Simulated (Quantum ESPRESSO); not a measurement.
Worked example: self-consistent single point of zinc-blende BN (R3m with one atom displaced, 2 atoms in the cell) in Quantum ESPRESSO.

Computed with PBE, SSSP 1.1.2 efficiency (PBE) pseudopotentials (plane waves; Quantum ESPRESSO).

```
CELL_PARAMETERS angstrom
      0.00000     1.79846     1.79846
      1.79846     0.00000     1.79846
      1.79846     1.79846     0.00000
ATOMIC_POSITIONS crystal
  B  0.00803 0.00803 0.00803
  N  0.25000 0.25000 0.25000
```

Reference input (self-consistent single point, DFT, PBE, plane waves, SSSP 1.1.2 efficiency (PBE) pseudopotentials): ecutwfc = 45 Ry; ecutrho = 360 Ry; occupations = smearing; smearing = fermi-dirac; degauss = 0.00147 Ry; potentials = {B: b_pbe_v1.4.uspp.F.UPF, N: N.pbe-n-radius_5.UPF}; K_POINTS = automatic 12 12 12 0 0 0; conv_thr = 1e-09 Ry; mixing_beta = 0.7. This run's input differs from it in these lines:

```diff
@@ -16,3 +16,3 @@
    smearing = 'fermi-dirac',
-   degauss = 0.00147,
+   degauss = 0.073499,
 /
```

Output (repeated stretches shortened):

```
     Self-consistent Calculation

     iteration #  1     ecut=    45.00 Ry     beta= 0.70

     total energy              =     -26.70026855 Ry
     estimated scf accuracy    <       0.21242262 Ry

     iteration #  2     ecut=    45.00 Ry     beta= 0.70

     total energy              =     -26.74432030 Ry
     estimated scf accuracy    <       0.07561870 Ry

     iteration #  3     ecut=    45.00 Ry     beta= 0.70

     total energy              =     -26.76020372 Ry
     estimated scf accuracy    <       0.00123192 Ry

   [... 3 blocks of this kind left out ...]

     iteration #  7     ecut=    45.00 Ry     beta= 0.70

     total energy              =     -26.76050515 Ry
     estimated scf accuracy    <          1.8E-09 Ry

     iteration #  8     ecut=    45.00 Ry     beta= 0.70
     End of self-consistent calculation

     Number of k-points >= 100: set verbosity='high' to print the bands.

     the Fermi energy is    14.2157 ev

!    total energy              =     -26.76050515 Ry
     estimated scf accuracy    <          2.8E-12 Ry
     smearing contrib. (-TS)   =      -0.01425604 Ry
     internal energy E=F+TS    =     -26.74624911 Ry

     convergence has been achieved in   8 iterations

     Forces acting on atoms (cartesian axes, Ry/au):

     atom    1 type  1   force =    -0.02992317   -0.02992317   -0.02992317
     atom    2 type  2   force =     0.02992317    0.02992317    0.02992317

     Total force =     0.073297     Total SCF correction =     0.000000

          total   stress  (Ry/bohr**3)                   (kbar)     P=       98.60
   0.00067026   0.00011217   0.00011217           98.60       16.50       16.50
   0.00011217   0.00067026   0.00011217           16.50       98.60       16.50
   0.00011217   0.00011217   0.00067026           16.50       16.50       98.60

   JOB DONE.
```

The run converged in 8 iterations. Against the reference run the free energy drops by 19.3 meV/atom, the pressure goes from 8.66 to 9.86 GPa, and the largest force goes from 1.389 to 1.333 eV/Å. The reference run has a gap of 4.22 eV on the mesh; here the broad smearing leaves levels on both sides of it partly filled, so no gap is read from the occupations.

The starting cell has typed, rounded lattice constants, without a prior relaxation at this level. Its lattice was rescaled by up to half a per cent. One atom was moved a little off its site on purpose. With a pressure of about 10 GPa the cell is away from its equilibrium volume at this level. Forces in this geometry exceed 1 eV/Å. The partly filled levels come from the large Fermi-Dirac width and do not make the compound a metal: the Fermi energy still lies inside the gap found in the reference run.
